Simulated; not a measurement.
Starting structure for a constructed model of the (110) surface of bcc Mo, a pseudomorphic layer of Ag in the host's stacking (bottom of the slab: a bare face, its two planes held).

```
CELL_PARAMETERS angstrom
      2.73735     0.00000     0.00000
     -0.91245     2.58080     0.00000
      0.00000     0.00000    30.00000
ATOMIC_POSITIONS crystal
  Mo 0.50000 0.50000 0.26911
  Mo 0.00000 0.00000 0.34361
  Mo 0.50000 0.50000 0.41811
  Mo 0.00000 0.00000 0.49261
  Mo 0.50000 0.50000 0.56711
  Mo 0.00000 0.00000 0.64161
  Ag 0.50000 0.50000 0.73089
```

The numbers are results of PBE (plane waves to 420 eV, PAW), not measurements.

Model: 7-atom slab, 13.9 Å thick at the start with caps and adatoms (thin: gaps and levels are the slab's own), 14x14x1 mesh, Fermi-Dirac 0.1 eV, dipole correction, 2 atoms held, the rest relaxed; symmetry of the start imposed; no spin, no spin-orbit, no U. Held atoms (counted from 1): 1, 2.

Question: Which atoms move most when this structure relaxes, how far, and what energy is gained?

Answer: the energy falls by 0.10 eV. It is one candidate, not shown to be the stable structure of the face. Moves over a fifth of the largest (Å, atoms counted from 1):

| atom | Δx | Δy | Δz |
|---|---|---|---|
| Ag7 | 0.00 | 0.00 | -0.31 |

Path of the relaxation:

```csv
step,E − E_final (eV),largest force component (eV/Å)
1,0.105,0.593
2,0.014,0.177
3,0.000,0.064
4,0.000,0.002
```
